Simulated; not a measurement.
Point defect Cl interstitial in zinc-blende ZnSe

Level of theory: PBE, PAW (plane waves to 420 eV). The supercell holds 64 host sites (2×2×2 repeats of a cell of 8 atoms), with a 2×2×2 shifted k-point sampling for the final energies. Site at the start: void with 4Se nearest. Finite-size correction: monopole term and site-potential alignment. Dielectric constants: PBE linear response of the host. Host gap at this level: 1.15 eV. Finite-size and sampling errors can reach tenths of an eV here. PBE underestimates the host's gap, which shifts levels and can delocalise carriers. Spin–orbit coupling is left out. Each state is the lowest found from its start.

Formation energies E_f are given with the Fermi level at the valence-band maximum. Chemical conditions: Se-rich (Δμ(Cl) = -1.08 eV, bounded by ZnCl2 (I-42d); only phases computed here count, gases as isolated molecules at 0 K); Zn-rich (Δμ(Cl) = -1.79 eV, bounded by ZnCl2 (I-42d); only phases computed here count, gases as isolated molecules at 0 K). Reference phases: Cl: Cl2 molecule in a box.

The name describes the start; the neighbours show where the atoms ended.

Charges with a result: +1, 0, −1. Others weren't obtained, and one of them could lie lower, also by skipping a charge.

```json
[
 {"charge": "+1*", "moment (μB)": "not spin-polarised", "largest move off a lattice site (Å)": "0.18", "neighbours of the last Cl atom of the defect at the end (Å)": "Zn 2.52, Zn 2.52, Zn 2.52, Zn 2.52", "image correction with alignment (eV)": "–", "E_f, Se-rich (eV)": "–", "E_f, Zn-rich (eV)": "–"},
 {"charge": "0†", "moment (μB)": "1.0", "largest move off a lattice site (Å)": "0.19", "neighbours of the last Cl atom of the defect at the end (Å)": "Zn 2.50, Zn 2.50, Zn 2.50, Zn 2.50", "image correction with alignment (eV)": "0.00", "E_f, Se-rich (eV)": "3.49", "E_f, Zn-rich (eV)": "4.20"},
 {"charge": "−1", "moment (μB)": "not spin-polarised", "largest move off a lattice site (Å)": "0.21", "neighbours of the last Cl atom of the defect at the end (Å)": "Zn 2.46, Zn 2.46, Zn 2.46, Zn 2.46", "image correction with alignment (eV)": "0.03", "E_f, Se-rich (eV)": "3.66", "E_f, Zn-rich (eV)": "4.38"}
]
```

* At this level the carrier isn't localised at the defect: at charge +1 holes occupy the valence band. Such a state is shallow or no state of the defect, and this cell gives it no level.

† Not settled in this cell, so no level is given: charge 0: a level filled in part, carriers not clearly localised.

No other site or start that was run ended lower by more than 0.1 eV.

Flagged in the runs: a strain field that reaches the edge of the cell.
